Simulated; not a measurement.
# Generalised stacking-fault line: GaP (zinc blende), {110} plane, cut in the gap of 1.95 Å between GaP and GaP layers, slip along 1/2<110>

All values below come from PBE (plane waves to 420 eV, PAW).

One fault in a tilted periodic cell of 8 layers (15.574 Å high, held); atoms relax along the normal alone, which with the held height raises the peaks somewhat. Slip vector 3.893 Å long. k-points: Γ-centred 5×7×2 mesh; occupations: Fermi-Dirac, 0.050 eV; spin polarisation not allowed. No spin-orbit coupling.

```
fraction of slip  γ (mJ/m²)
----------------  ---------
0.000                     0
0.083                    70
0.167                   280
0.250                   626
0.333                  1070
0.417                  1490
0.500                  1674
0.583                  1489
0.667                  1068
0.750                   624
0.833                   278
0.917                    68
```

```yaml
highest_fault_energy_on_the_line: 1670 mJ/m² at 0.50 of the slip
inner minima (faults that can rest on this line): none on the points computed
steepest rise (ideal shear stress of rigid slip, from neighbouring points): 14 GPa
pressure_of_the_held_cell_at_the_peak: -0.06 GPa
```
